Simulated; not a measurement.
## MgTe under a change: tensor shear ε_xz = +1.67 %

Start from MgTe in the wurtzite structure (space group P6_3mc, No. 186; a = 4.609 Å, c = 7.500 Å). Axes: x lies along a and z along c of the hexagonal cell.

One thing is altered: tensor shear ε_xz = +1.67 % (engineering shear γ = 0.0334); the atoms relax in the strained cell.

Calculations: DFT with PBE, PAW potentials and a 420 eV plane-wave cutoff, without spin-orbit coupling. k-mesh 8×8×5 (Γ-centred); smearing 0.05 eV (Fermi–Dirac).

The volume per atom hardly moves (34.49 Å³ against 34.48 Å³) and the space group changes from P6_3mc (No. 186) to Cc (No. 9). The energy goes up by 1.3 meV/atom and the pressure (mean of the normal stresses, compression positive) stays -0.01 GPa. The band gap decreases by 0.07 eV, from 2.37 eV to 2.30 eV (an upper bound: an edge found on the path is not a true extremum; the base alone) and the largest internal atomic displacement amounts to 0.012 Å. The stress (xx, yy, zz, yz, xz, xy; compression positive) is (-0.03, -0.01, 0.00, 0.00, -0.35, 0.00) GPa.

Spin-orbit coupling, missing from the scalar runs, can matter with Te. Whether these cells are dynamically stable was not tested.
